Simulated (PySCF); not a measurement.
PySCF 2.14.0, B3LYP/def2-svp: FC1([SiH3])CCC1, 15 atoms. The geometry is a generated start, not checked to be a minimum at this level.

```
Property                                      Result
-------------------------------  -------------------
task                             energy and gradient
method                                         b3lyp
basis                                       def2-svp
mol.max_memory                               7000 MB
mf.init_guess                        minao (default)
mf.DIIS                              CDIIS (default)
mf.diis_space                            8 (default)
mf.conv_tol                          1e-09 (default)
mf.grids.level                           3 (default)
basis functions (reference run)                  133
grid points (reference run)                   178192
```

```xyz
15

F      0.7149    -1.6108     1.1881
C      0.3413    -0.5614     0.4141
Si     1.9272     0.3686    -0.2712
C     -0.7122     0.3833     1.0506
C     -1.4793     0.3839    -0.2836
C     -0.7116    -0.8907    -0.6769
H      1.5155     1.5192    -1.1199
H      2.7556    -0.5425    -1.1049
H      2.7550     0.8961     0.8459
H     -0.3747     1.3651     1.3959
H     -1.2677    -0.0898     1.8698
H     -2.5641     0.2747    -0.2034
H     -1.2592     1.2479    -0.9207
H     -1.2669    -1.8133    -0.4672
H     -0.3737    -0.9304    -1.7168
```

The reference run uses exact four-centre integrals. Each setting ran once; only counts and results are compared.

Settings tried, all else as in the reference:
- density fitting, auxbasis = def2-universal-jfit
- density fitting of J alone, exact K
- density fitting, auxbasis = autoaux
- density fitting

Question: Which of these stay within 1.0 meV/atom in energy, 10 meV/Å in forces (largest component) of the reference run?

Answer: Within it: density fitting, auxbasis = autoaux; density fitting; density fitting of J alone, exact K. Outside: density fitting, auxbasis = def2-universal-jfit.

| setting | energy against the reference | difference in forces (largest component) |
|---|---|---|
| density fitting, auxbasis = autoaux | −0.19 meV/atom | 1.9 meV/Å |
| density fitting | −0.20 meV/atom | 1.2 meV/Å |
| density fitting of J alone, exact K | −0.32 meV/atom | 1.3 meV/Å |
| density fitting, auxbasis = def2-universal-jfit | +630 meV/atom | 320 meV/Å |

Total energies are compared; such shifts often cancel in part in energy differences. def2-universal-jfit is made for Coulomb alone and misses functions that exchange needs. Also tried and not ranked: density fitting, auxbasis = def2-universal-jkfit (same energy as a listed run); COSX exchange (sgx_fit, pjs) with fitted J, mf.with_df.grids_level_i = 1, mf.with_df.grids_level_f = 1 (gradient came out as NaN); COSX exchange (sgx_fit, pjs) with fitted J, mf.with_df.grids_level_i = 1, mf.with_df.grids_level_f = 2 (default) (gradient came out as NaN); COSX exchange (sgx_fit, pjs) with fitted J, mf.with_df.grids_level_i = 1, mf.with_df.grids_level_f = 3 (gradient came out as NaN); COSX exchange (sgx_fit, pjs) with fitted J, mf.with_df.grids_level_i = 1, mf.with_df.grids_level_f = 4 (gradient came out as NaN). The tolerance is a choice made for this comparison.
